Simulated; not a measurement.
We consider AlB2-type AlB2, described by PBEsol (plane waves, PAW).

Settings: plane-wave cutoff 520 eV, 18×18×12 k mesh (along the axes of the cell as run), Fermi–Dirac smearing 0.1 eV, perturbation theory, force constants from a 6×6×4 q mesh, scalar-relativistic PAW data made under PBE.

Computed at the level's own relaxed cell. Harmonic vibrational thermodynamics at fixed volume:

```csv
T (K),S_vib (J/K per mol of atoms),C_V (J/K per mol of atoms),F_vib (eV/atom)
0,0.00,0.00,0.0935
100,1.50,4.02,0.0931
300,12.16,15.90,0.0793
500,21.56,20.55,0.0439
600,25.41,21.70,0.0195
900,34.59,23.37,-0.0745
1000,37.06,23.65,-0.1117
```

The crystal is taken as a harmonic solid at every temperature: melting, phase changes and thermal expansion are not seen, nor the electrons' share in a metal.
